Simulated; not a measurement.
A structure of zinc blende AlN, (110) cell, strained to SiC (AlN held in this type, which need not be the stable form; held in plane at the lattice of SiC) off equilibrium:

```yaml
crystal:
  lattice:
    - [3.09705, 0.00000, 0.00000]
    - [0.00000, 4.37979, 0.00000]
    - [0.00000, 0.00000, 3.12110]
  atoms:
    - { symbol: Al, position: [0.00000, 0.00000, 0.00000] }
    - { symbol: N, position: [0.50000, 0.25000, 0.00000] }
    - { symbol: Al, position: [0.50000, 0.50000, 0.50000] }
    - { symbol: N, position: [0.00000, 0.75000, 0.50000] }
```

Computed with PBE (plane waves to 420 eV, PAW). Spin–orbit coupling is left out. Its k-point mesh 10×7×10, Fermi–Dirac width 0.01 eV.

### Question
What forces act on the atoms (eV/Å, in the order given), and what is the pressure?

### Answer
```json
[
 {"atom": "Al1", "Fx": "0.000", "Fy": "-0.065", "Fz": "0.000"},
 {"atom": "N2", "Fx": "0.000", "Fy": "0.065", "Fz": "0.000"},
 {"atom": "Al3", "Fx": "0.000", "Fy": "-0.065", "Fz": "0.000"},
 {"atom": "N4", "Fx": "0.000", "Fy": "0.065", "Fz": "0.000"}
]
```

Pressure: 1.62 GPa.
